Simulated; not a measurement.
A free linear chain of Ni atoms, stretched and compressed along its axis from its relaxed period of 4.352 Å, which holds two evenly spaced atoms, atoms relaxed at each length.

Level of theory: PBE (plane waves to 420 eV, PAW). Mesh 1×1×70. Collinear spin, started with parallel moments, and moments remain. One-dimensional cell, images about 11 Å apart. A hypothetical model. Symmetry and one short period hold its shape; lower forms weren't sought. Pairing along the axis, which can open a gap, is among the distortions not tried. No Hubbard term is applied. Fermi–Dirac width 0.02 eV. Buckling under compression is shut out by symmetry and the short period. Energies are free energies at a Fermi–Dirac width of 0.02 eV, from the unstrained cell.

| strain (%) | energy (meV a period) | axial force (nN) |
|---|---|---|
| -3.0 | +39 | -1.00 |
| -1.5 | +10 | -0.47 |
| 0.0 | 0 | -0.01 |
| +1.5 | +8 | +0.38 |
| +3.0 | +30 | +0.72 |

The slope of the force at zero strain is 28 nN.
